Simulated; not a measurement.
A thermal frame of WSe2 (2H layers), cell W32Se64, begun in the crystal structure [in the run: it stayed crystalline; mean temperature 1156 K (target 1170 K); density 9.14 g/cm³, volume +3 % from the start crystal's; under uneven stress (diagonal components 1.4 GPa apart)], from MD with PBE + D3(BJ), large-core Se at 1170 K. Calculation: PBE + D3(BJ), large-core Se (plane waves, PAW).

```
Quantity                                          Result
-----------------  -------------------------------------
plane-wave cutoff                                 420 eV
k-points                                          Γ only
Fermi-Dirac width                               0.101 eV
spin               not polarised; no spin-orbit coupling
```

A check of the k-sampling: on the last frame of the same run a denser mesh moved the PBE + D3(BJ), large-core Se forces by 0.040 eV/Å rms, the static pressure by -0.39 GPa and the free energy by -21 meV/atom.

```xyz
96
Lattice="13.3121 0.0000 0.0000 0.0000 11.4860 0.0000 0.0000 0.0000 12.9976" Properties=species:S:1:pos:R:3 pbc="T T T"
Se     1.7521     1.0233     5.0059
Se    -0.0925     1.6729    11.4845
Se     0.0204     1.9139     8.3582
Se     1.7393     0.7406     1.6805
Se    -0.0305     3.5441     5.1186
Se     1.8098     4.6858    11.7602
Se     1.7226     4.5921     8.3094
Se     0.0605     3.8743     1.5679
W      1.7118     0.9222     9.9084
W      0.0065     1.9434     3.1798
W      0.0954     3.8050     9.9133
W      1.4194     4.9095     3.6227
Se     1.5480     6.7891     5.2642
Se     0.1275     7.5492    11.4848
Se     0.0801     7.6455     8.0378
Se     1.7325     6.7507     1.7146
Se    -0.1035     9.6764     4.9237
Se     1.6799    10.6242    11.5215
Se     1.8418    10.4994     8.2680
Se    -0.0204     9.8025     1.6152
W      1.8104     6.5935     9.7003
W      0.0696     7.6770     3.3739
W      0.0805     9.4499     9.8270
W      1.6730    10.5206     3.4697
Se     5.1233     1.0279     5.0152
Se     3.5038     1.8342    11.5794
Se     3.3822     1.7635     8.2274
Se     5.0489     0.8054     1.4601
Se     3.0592     3.5986     4.8739
Se     5.1254     4.7337    11.7249
Se     5.0744     4.6382     8.2752
Se     3.1148     3.8405     1.7584
W      5.1894     0.9271     9.8718
W      3.4802     1.6896     3.2617
W      3.3695     3.8172     9.9350
W      5.0011     4.7360     3.4569
Se     5.2540     6.5894     4.9867
Se     3.6660     7.6974    11.5531
Se     3.4949     7.3821     8.0598
Se     5.0528     6.6484     1.7546
Se     3.3856     9.5751     5.0693
Se     5.3059    10.5824    11.7435
Se     5.2428    10.4015     8.2772
Se     3.4749     9.4499     1.8199
W      5.1768     6.6078     9.8882
W      3.2617     7.3520     3.4467
W      3.4802     9.6662     9.8245
W      5.0420    10.5136     3.3499
Se     7.9692     0.7831     4.7614
Se     6.5803     2.1086    11.5315
Se     6.7218     1.9307     8.1459
Se     8.4825     0.9766     1.2574
Se     6.6526     3.6629     4.9691
Se     8.6025     4.6131    11.5347
Se     8.3555     4.8409     8.0420
Se     6.6779     3.7849     1.6348
W      8.2798     0.8990     9.7799
W      6.5128     1.7601     3.1012
W      6.8364     3.8732     9.9593
W      8.3637     4.6790     3.3980
Se     8.3371     6.4837     5.0792
Se     6.8232     7.6530    11.5052
Se     6.8361     7.6084     8.2916
Se     8.6408     6.5721     1.6636
Se     6.7755     9.4769     5.0649
Se     8.6699    10.5864    11.6747
Se     8.3310    10.4971     8.1866
Se     6.6216     9.5385     1.5584
W      8.5026     6.5445     9.9167
W      6.8026     7.5903     3.2754
W      6.9221     9.5772     9.8706
W      8.4740    10.4619     3.1871
Se    11.7074     0.8468     5.0587
Se     9.9083     1.6296    11.2170
Se    10.2321     1.9181     8.2080
Se    11.5375     1.0047     1.4527
Se     9.8958     3.7346     5.1366
Se    11.5789     4.7330    11.6212
Se    11.6793     4.6863     8.2463
Se    10.2154     3.7988     1.7961
W     11.6636     0.7841     9.8571
W      9.9805     1.7510     3.3998
W     10.1009     3.7153     9.7984
W     11.6131     4.7892     3.5002
Se    11.7202     6.8692     5.1431
Se     9.7595     7.6241    11.6417
Se     9.9842     7.9177     8.1935
Se    11.7747     6.7427     1.6665
Se     9.8390     9.5319     5.0352
Se    11.6331    10.3128    11.5633
Se    11.8072    10.4371     8.1140
Se    10.0436     9.4138     1.5254
W     11.8090     6.5307     9.9190
W     10.0488     7.6097     3.3982
W      9.9782     9.5469     9.8094
W     11.6025    10.5093     3.3193
```

Task: Give the forces on all atoms (eV/Å), the Kohn-Sham gap at the supercell's Γ point.

Result: 
```json
[
 {"atom": "Se1", "Fx Fy Fz": "-0.497 -0.717 -0.422"},
 {"atom": "Se2", "Fx Fy Fz": "0.953 1.793 1.386"},
 {"atom": "Se3", "Fx Fy Fz": "0.373 -0.709 -1.740"},
 {"atom": "Se4", "Fx Fy Fz": "-0.090 1.290 -0.369"},
 {"atom": "Se5", "Fx Fy Fz": "-1.040 1.437 -0.007"},
 {"atom": "Se6", "Fx Fy Fz": "-0.511 0.665 -2.046"},
 {"atom": "Se7", "Fx Fy Fz": "0.258 0.560 -2.236"},
 {"atom": "Se8", "Fx Fy Fz": "-0.586 0.321 1.835"},
 {"atom": "W9", "Fx Fy Fz": "0.644 0.399 -0.229"},
 {"atom": "W10", "Fx Fy Fz": "-0.047 -1.564 0.947"},
 {"atom": "W11", "Fx Fy Fz": "-1.347 -0.182 2.835"},
 {"atom": "W12", "Fx Fy Fz": "0.342 -0.741 -4.092"},
 {"atom": "Se13", "Fx Fy Fz": "0.596 -0.451 -0.429"},
 {"atom": "Se14", "Fx Fy Fz": "0.708 -0.089 -0.093"},
 {"atom": "Se15", "Fx Fy Fz": "0.081 -0.978 1.367"},
 {"atom": "Se16", "Fx Fy Fz": "-1.242 -1.002 -0.258"},
 {"atom": "Se17", "Fx Fy Fz": "0.731 -0.854 1.711"},
 {"atom": "Se18", "Fx Fy Fz": "0.576 -2.066 0.392"},
 {"atom": "Se19", "Fx Fy Fz": "-1.130 0.160 -1.151"},
 {"atom": "Se20", "Fx Fy Fz": "0.651 -1.795 0.987"},
 {"atom": "W21", "Fx Fy Fz": "-0.390 0.558 3.333"},
 {"atom": "W22", "Fx Fy Fz": "-0.246 1.058 -0.309"},
 {"atom": "W23", "Fx Fy Fz": "0.374 0.547 0.424"},
 {"atom": "W24", "Fx Fy Fz": "0.294 -0.478 -1.744"},
 {"atom": "Se25", "Fx Fy Fz": "-1.095 -1.327 0.109"},
 {"atom": "Se26", "Fx Fy Fz": "-0.722 0.208 -0.602"},
 {"atom": "Se27", "Fx Fy Fz": "0.573 1.015 0.326"},
 {"atom": "Se28", "Fx Fy Fz": "-1.096 -0.429 -0.098"},
 {"atom": "Se29", "Fx Fy Fz": "2.541 1.082 1.475"},
 {"atom": "Se30", "Fx Fy Fz": "-0.213 0.582 -1.452"},
 {"atom": "Se31", "Fx Fy Fz": "0.191 0.543 -0.104"},
 {"atom": "Se32", "Fx Fy Fz": "0.873 -0.034 1.105"},
 {"atom": "W33", "Fx Fy Fz": "-1.342 -0.617 0.077"},
 {"atom": "W34", "Fx Fy Fz": "-1.613 1.267 -0.537"},
 {"atom": "W35", "Fx Fy Fz": "1.185 -1.503 1.274"},
 {"atom": "W36", "Fx Fy Fz": "-0.612 -1.369 -2.464"},
 {"atom": "Se37", "Fx Fy Fz": "-1.229 0.699 1.091"},
 {"atom": "Se38", "Fx Fy Fz": "-1.646 0.065 -1.249"},
 {"atom": "Se39", "Fx Fy Fz": "0.469 1.704 0.886"},
 {"atom": "Se40", "Fx Fy Fz": "-0.155 -0.686 -0.247"},
 {"atom": "Se41", "Fx Fy Fz": "0.076 -0.929 -0.288"},
 {"atom": "Se42", "Fx Fy Fz": "-0.631 -0.404 -2.308"},
 {"atom": "Se43", "Fx Fy Fz": "-0.582 0.904 -1.005"},
 {"atom": "Se44", "Fx Fy Fz": "-1.771 -0.695 -0.028"},
 {"atom": "W45", "Fx Fy Fz": "-0.821 -0.206 0.135"},
 {"atom": "W46", "Fx Fy Fz": "2.082 3.348 1.437"},
 {"atom": "W47", "Fx Fy Fz": "0.817 -2.282 2.497"},
 {"atom": "W48", "Fx Fy Fz": "1.251 0.466 0.730"},
 {"atom": "Se49", "Fx Fy Fz": "2.962 0.696 1.270"},
 {"atom": "Se50", "Fx Fy Fz": "1.635 -2.242 1.064"},
 {"atom": "Se51", "Fx Fy Fz": "-0.016 0.609 0.134"},
 {"atom": "Se52", "Fx Fy Fz": "-0.782 -0.344 2.936"},
 {"atom": "Se53", "Fx Fy Fz": "-0.045 -0.208 -0.056"},
 {"atom": "Se54", "Fx Fy Fz": "-0.839 0.626 0.945"},
 {"atom": "Se55", "Fx Fy Fz": "0.803 -1.040 1.354"},
 {"atom": "Se56", "Fx Fy Fz": "-0.325 0.594 0.521"},
 {"atom": "W57", "Fx Fy Fz": "-0.840 -0.476 -0.945"},
 {"atom": "W58", "Fx Fy Fz": "2.129 1.721 0.102"},
 {"atom": "W59", "Fx Fy Fz": "-0.963 0.135 -2.553"},
 {"atom": "W60", "Fx Fy Fz": "0.281 -0.554 -1.368"},
 {"atom": "Se61", "Fx Fy Fz": "0.391 1.496 -0.593"},
 {"atom": "Se62", "Fx Fy Fz": "-0.001 -0.573 0.388"},
 {"atom": "Se63", "Fx Fy Fz": "0.001 -0.338 -0.544"},
 {"atom": "Se64", "Fx Fy Fz": "-1.980 -0.210 0.260"},
 {"atom": "Se65", "Fx Fy Fz": "-0.270 0.106 -1.773"},
 {"atom": "Se66", "Fx Fy Fz": "-2.378 -0.497 -1.007"},
 {"atom": "Se67", "Fx Fy Fz": "1.098 0.682 -1.894"},
 {"atom": "Se68", "Fx Fy Fz": "0.971 -0.431 1.156"},
 {"atom": "W69", "Fx Fy Fz": "-1.454 0.971 -1.654"},
 {"atom": "W70", "Fx Fy Fz": "0.490 -0.018 0.396"},
 {"atom": "W71", "Fx Fy Fz": "-1.399 -0.179 2.988"},
 {"atom": "W72", "Fx Fy Fz": "-2.560 -0.640 -0.958"},
 {"atom": "Se73", "Fx Fy Fz": "-0.318 0.675 -1.087"},
 {"atom": "Se74", "Fx Fy Fz": "1.614 2.735 4.526"},
 {"atom": "Se75", "Fx Fy Fz": "-1.813 -1.550 -1.991"},
 {"atom": "Se76", "Fx Fy Fz": "0.854 -0.495 2.059"},
 {"atom": "Se77", "Fx Fy Fz": "0.722 -0.675 -0.523"},
 {"atom": "Se78", "Fx Fy Fz": "1.330 -0.713 -0.405"},
 {"atom": "Se79", "Fx Fy Fz": "1.278 0.612 -1.138"},
 {"atom": "Se80", "Fx Fy Fz": "-1.790 -0.686 -0.104"},
 {"atom": "W81", "Fx Fy Fz": "1.113 -1.277 -1.101"},
 {"atom": "W82", "Fx Fy Fz": "-0.376 1.402 -1.194"},
 {"atom": "W83", "Fx Fy Fz": "-0.904 1.293 0.682"},
 {"atom": "W84", "Fx Fy Fz": "2.066 0.193 0.066"},
 {"atom": "Se85", "Fx Fy Fz": "-0.459 -1.272 -0.553"},
 {"atom": "Se86", "Fx Fy Fz": "3.094 0.263 -0.407"},
 {"atom": "Se87", "Fx Fy Fz": "0.787 -4.563 -1.220"},
 {"atom": "Se88", "Fx Fy Fz": "-0.334 -0.651 1.132"},
 {"atom": "Se89", "Fx Fy Fz": "1.220 0.236 -0.300"},
 {"atom": "Se90", "Fx Fy Fz": "0.962 0.251 -0.812"},
 {"atom": "Se91", "Fx Fy Fz": "-0.703 0.001 0.512"},
 {"atom": "Se92", "Fx Fy Fz": "0.387 0.349 1.077"},
 {"atom": "W93", "Fx Fy Fz": "-2.046 2.541 -0.894"},
 {"atom": "W94", "Fx Fy Fz": "0.304 0.469 -0.159"},
 {"atom": "W95", "Fx Fy Fz": "1.399 1.757 2.349"},
 {"atom": "W96", "Fx Fy Fz": "-1.283 0.658 -1.537"}
]
```
Kohn-Sham gap at the supercell's Γ point: 0.69 eV
